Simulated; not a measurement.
The reference is Na in the bcc (W type) structure (space group Im-3m, No. 229; a = 4.222 Å).

The other end (x = 1) is H in the bcc (W type) structure (space group Im-3m, No. 229): 2.93 Å³/atom, gap zero. This atomic metal is hypothetical at zero pressure, where hydrogen forms H₂ molecules, so mixing energies against it are more negative than formation energies from Na and H₂.

Calculations: r2SCAN (PAW, scalar-relativistic without spin-orbit coupling).

H replaces a fraction x of Na; each row is one arrangement (x, atoms in the cell, starting space group or random), fully relaxed.

One change was made to it. Results:

| quantity | base | after |
|---|---|---|
| gap character (in this cell's own zone, which can be folded) | – | indirect, Γ–X (89 % along) → Γ |
| volume per atom | 37.63 Å³ | 16.79 Å³ |
| band gap | zero | 2.55 eV |
| electron mass (principal values) | – | 0.28, 1.1, 1.1 mₑ |
| mixing energy (to 0.01 eV only: unlike meshes or grids) | – | -0.84 eV/atom |

Q: Which change produced these results?
(A) x(H) = 0.75, 4 atoms, R-3m
(B) x(H) = 0.5, 4 atoms, Imma
(C) x(H) = 0.25, 4 atoms, P4/mmm

A: B, x(H) = 0.5, 4 atoms, Imma. For comparison, the band gap in the other runs: x(H) = 0.75, 4 atoms, R-3m gives zero; x(H) = 0.25, 4 atoms, P4/mmm gives zero.

These are small ordered cells, not random alloys; other orderings at the same x differ. The x = 0.5 cell relaxed to a hypothetical I4₁/amd structure of NaH, not the rocksalt structure of real sodium hydride, so its gap, volume and mixing energy are not those of the real compound. The x = 0.75 cell relaxed to a hypothetical Im-3m structure whose H atoms stay 2.02 Å apart, held by symmetry from pairing into H₂ molecules; its zero gap belongs to that arrangement only. Effective masses come from finite differences of ±0.01 Å⁻¹. One number stands for values within 4 % of each other. No symmetry-breaking start was tried, so stability is untested. Labels are those of the standard path for the cell's own space group.
